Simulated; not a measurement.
A computed series for SiS2: pressure series

Take SiS₂ (space group Ibam, No. 72; a = 6.366 Å, b = 11.127 Å, c = 5.593 Å; made of chains) as the base.

Cell and atoms are relaxed at each pressure.

Method: PBE/PAW, no spin-orbit coupling.

Base values:

```
Quantity   Result
--------  -------
Band gap  3.10 eV
```

Task: The aim is a band gap between 1.59 eV and 1.73 eV. Which of these changes reaches it?
(A) pressure 30 GPa
(B) pressure 60 GPa
(C) pressure 4.2 GPa
(D) pressure 18 GPa

Result: D, pressure 18 GPa. It gives 1.65 eV; pressure 60 GPa gives zero; pressure 4.2 GPa gives 2.36 eV; pressure 30 GPa gives 0.68 eV. Changes not listed may reach it too

A case with no gap was solved on a k-mesh chosen for an insulator, which is coarse for it. From pressure 4.2 GPa on, some axis ratios lie over 15 % from the base's, so the cell there is far from its starting form. Load acts through the strain it causes; cell and atoms are relaxed under it. Whether these cells are dynamically stable was not tested. No other phases were tried under pressure. All final runs are without spin polarisation. No dispersion term is included, though the crystal is made of layers, chains or molecules, so its spacings can come out too wide.
